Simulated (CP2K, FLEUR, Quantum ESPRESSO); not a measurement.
# One structure in several programs: HoBi₂BrO₄ (P4/mmm, 8 atoms in the cell)

Self-consistent single point.

```
HoBi2BrO4
1.0
    3.90555     0.00000     0.00000
    0.00000     3.90555     0.00000
    0.00000     0.00000     9.33997
Ho Bi Br O
1 2 1 4
Direct
  0.00000   0.00000   0.00000
  0.50000   0.50000   0.26753
  0.50000   0.50000   0.73247
  0.00000   0.00000   0.50000
  0.00000   0.50000   0.14682
  0.00000   0.50000   0.85318
  0.50000   0.00000   0.14682
  0.50000   0.00000   0.85318
```
Moments meant for the start (each program seeds them in its own way; μB, in the order of the atoms Ho Bi Bi Br O O O O): 4.0 0.0 0.0 0.0 0.0 0.0 0.0 0.0.

All programs got the same cell, k-point mesh and kind of occupations (in CP2K's words: SMEAR/METHOD = FERMI_DIRAC); FLEUR started from 3.0 μB on Ho instead of 4.0; potentials, basis and cutoffs are each program's usual ones.

```json
[
 {"code": "CP2K", "model": "PBEsol, GPW, DZVP-MOLOPT-SR-GTH basis, GTH-PBE potentials (GTH_POTENTIALS)", "pressure (GPa)": "-0.20", "largest force (eV/Å)": "0.484", "gap on the mesh (eV)": "0.359", "size of the net moment (μB/atom)": "0.50", "k-points": "10", "cutoff": "grid 800 Ry"},
 {"code": "FLEUR", "model": "PBEsol, all-electron FLAPW (FLEUR), scalar-relativistic valence", "pressure (GPa)": "–", "largest force (eV/Å)": "0.453", "gap on the mesh (eV)": "–", "size of the net moment (μB/atom)": "0.50", "k-points": "6", "cutoff": "Kmax 4.2 1/bohr"},
 {"code": "Quantum ESPRESSO", "model": "PBEsol, SSSP 1.1.2 precision (PBE) pseudopotentials", "pressure (GPa)": "-3.92", "largest force (eV/Å)": "0.329", "gap on the mesh (eV)": "0.429", "size of the net moment (μB/atom)": "0.50", "k-points": "6", "cutoff": "65 Ry"}
]
```

Size of the force on each atom (eV/Å): Sizes of forces hide their directions: on both Bi atoms, CP2K's force points opposite to FLEUR's and Quantum ESPRESSO's.

```json
[
 {"code": "CP2K", "Ho1": "0.000", "Bi2": "0.484", "Bi3": "0.484", "Br4": "0.000", "O5": "0.338", "O6": "0.338", "O7": "0.338", "O8": "0.338"},
 {"code": "FLEUR", "Ho1": "0.000", "Bi2": "0.453", "Bi3": "0.453", "Br4": "0.000", "O5": "0.188", "O6": "0.188", "O7": "0.188", "O8": "0.188"},
 {"code": "Quantum ESPRESSO", "Ho1": "0.000", "Bi2": "0.329", "Bi3": "0.329", "Br4": "0.000", "O5": "0.150", "O6": "0.150", "O7": "0.150", "O8": "0.150"}
]
```

A dash marks a value that a program does not give, or that is left out as unsure.

No gap is tabulated for FLEUR: it is not read from that output, or partly filled or unconverged empty levels leave it unsure.

Gaps are read on the mesh.

The spread over the programs that give each value: pressure within 3.72 GPa; size of the largest force within 0.155 eV/Å (but CP2K's has the opposite direction on each Bi atom, so the forces themselves differ far more); gap on the mesh within 0.070 eV; size of the net moment within 0.00 μB/atom.

The starting cell comes from a database of computed structures (which also holds hypothetical and non-ambient phases and stackings), without a prior relaxation at this level. On CP2K's run: Spin-orbit coupling is off. With one magnetic atom in the cell only a parallel order is possible. With U or open f shells several self-consistent states can exist. The f electrons are in the valence without U or exact exchange, which can misplace them near the Fermi level. Spin-orbit terms, which matter for f shells, are left out. Values carry the incompleteness of an atom-centred basis. The potentials were made for another functional than the one used.

Why do the programs differ, and what cannot be compared?

Differences of this kind can come from the potentials, where these differ, from what each basis and cutoff leave unconverged, and from different fillings of Ho's open f shell, which equal total moments don't rule out. The valence holds different numbers of electrons (CP2K 62, FLEUR 82, Quantum ESPRESSO 82). The zero of total energies and Fermi levels follows the potentials and each program's conventions, so they are not compared here. CP2K uses small atom-centred bases, whose incompleteness enters pressures, forces and empty levels differently from a plane-wave cutoff. FLEUR treats all electrons, but the usual bases taken here (sphere radii, linearisation, local orbitals, empty states) were not tested for convergence, so the values are no reference for the others. Site moments depend on each program's spheres or projections; the total moment of the cell does not. The programs reduce the same mesh by symmetry to different extents, which changes the work and not the result.

The shared mesh is coarse (it stands for a supercell whose shortest vector is 12 Å), so the values are not converged in it.

Left out of this page: unnamed code (with a known weakness of the program); Elk (failed or unconverged).
